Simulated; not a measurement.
A structure of (Hf,Ti)O2 alloy cell HfTi7O16 (polar orthorhombic (Pca2_1) start) off equilibrium:

```
CELL_PARAMETERS angstrom
      5.58352     0.00782    -0.01129
      0.01483     9.31820     0.04070
     -0.00862     0.02216     4.96530
ATOMIC_POSITIONS crystal
  Ti 0.57691 0.36957 0.28879
  Ti 0.57523 0.87758 0.30117
  Ti 0.92519 0.37224 0.79170
  Ti 0.92500 0.87922 0.79734
  Ti 0.42010 0.12486 0.79489
  Ti 0.44061 0.62415 0.79582
  Ti 0.07366 0.12425 0.29314
  Hf 0.07335 0.62484 0.29424
  O  0.85996 0.47980 0.11402
  O  0.86830 0.99105 0.12786
  O  0.63676 0.49146 0.61616
  O  0.62229 0.99086 0.62901
  O  0.12672 0.01352 0.62619
  O  0.13718 0.50617 0.64199
  O  0.36894 0.01147 0.12872
  O  0.37492 0.51069 0.12366
  O  0.37010 0.23897 0.46106
  O  0.37418 0.73963 0.46700
  O  0.12675 0.23670 0.96329
  O  0.13617 0.74424 0.94825
  O  0.62264 0.25936 0.95955
  O  0.63562 0.75894 0.97312
  O  0.86951 0.25965 0.46035
  O  0.85989 0.77077 0.47468
```

These are PBE (plane waves to 420 eV, PAW) values and carry that method's errors. Scalar-relativistic, without spin–orbit coupling; the runs are not spin-polarised. Its k-point mesh 4×2×4, Fermi–Dirac width 0.01 eV.

Q: What forces act on the atoms (eV/Å, in the order given), and what is the pressure?

A: 
```tsv
atom	Fx	Fy	Fz
Ti1	-0.033	0.025	-0.047
Ti2	-0.033	0.012	0.030
Ti3	0.079	0.058	0.051
Ti4	0.062	-0.062	-0.058
Ti5	0.106	-0.001	0.001
Ti6	0.130	0.019	0.015
Ti7	-0.088	0.028	0.016
Hf8	-0.112	0.016	-0.002
O9	-0.099	-0.240	-0.152
O10	0.001	-0.007	0.019
O11	-0.053	-0.063	-0.010
O12	0.000	0.015	0.019
O13	-0.019	-0.002	0.002
O14	0.022	-0.138	0.094
O15	-0.001	0.008	-0.038
O16	0.104	-0.047	-0.060
O17	-0.013	-0.027	0.038
O18	0.108	0.036	0.039
O19	-0.020	0.005	-0.029
O20	0.030	0.138	-0.102
O21	-0.008	-0.031	0.019
O22	-0.036	0.034	0.029
O23	-0.026	0.007	-0.013
O24	-0.099	0.217	0.138
```

Pressure: -0.79 GPa.
